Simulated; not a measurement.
## PbTe, pressure series

Consider PbTe in the rock salt structure (space group Fm-3m, No. 225; a = 6.4424 Å).

Cell and atoms are relaxed at each pressure.

Method: PBEsol, no spin-orbit coupling, earlier PAW set.

| change | band gap | electron mass | lattice parameter a |
|---|---|---|---|
| base | 0.65 eV | 0.26 mₑ along k, 0.098 mₑ across (at L) | 644.2 pm |
| pressure −2 GPa | 0.75 eV | 0.29 mₑ along k, 0.10 mₑ across (at L) | [?] |
| pressure −1 GPa | 0.70 eV | 0.27 mₑ along k, 0.099 mₑ across (at L) | 649.4 pm |
| pressure 0.3 GPa | 0.64 eV | 0.26 mₑ along k, 0.098 mₑ across (at L) | 642.9 pm |
| pressure 0.7 GPa | 0.62 eV | 0.25 mₑ along k, 0.097 mₑ across (at L) | 641.1 pm |
| pressure 1.5 GPa | 0.58 eV | 0.24 mₑ along k, 0.097 mₑ across (at L) | 637.7 pm |
| pressure 3 GPa | 0.51 eV | 0.22 mₑ along k, 0.096 mₑ across (at L) | 631.8 pm |
| pressure 5 GPa | 0.43 eV | 0.19 mₑ along k, 0.094 mₑ across (at L) | 625.1 pm |
| pressure 7.5 GPa | 0.33 eV | 0.16 mₑ along k, 0.093 mₑ across (at L) | 617.8 pm |
| pressure 10 GPa | [?] | 0.12 mₑ along k, 0.093 mₑ across (at L) | 611.5 pm |

### Question
Complete the table.

### Answer

- pressure −2 GPa, lattice parameter a: 655.1 pm
- pressure 10 GPa, band gap: 0.23 eV

Spin-orbit coupling, left out here, strongly narrows the gap of PbTe at L and changes the masses there, so these gaps are not comparable with measured ones. Load acts through the strain it causes; cell and atoms are relaxed under it. Masses are band curvatures over ±0.01 Å⁻¹ around the edge. Along k means along the line from Γ to the band edge. Stability against distortions was not tested. No other phases were tried under pressure. The gap left at 10 GPa is that of rock salt PbTe without spin-orbit coupling, and need not remain with it.
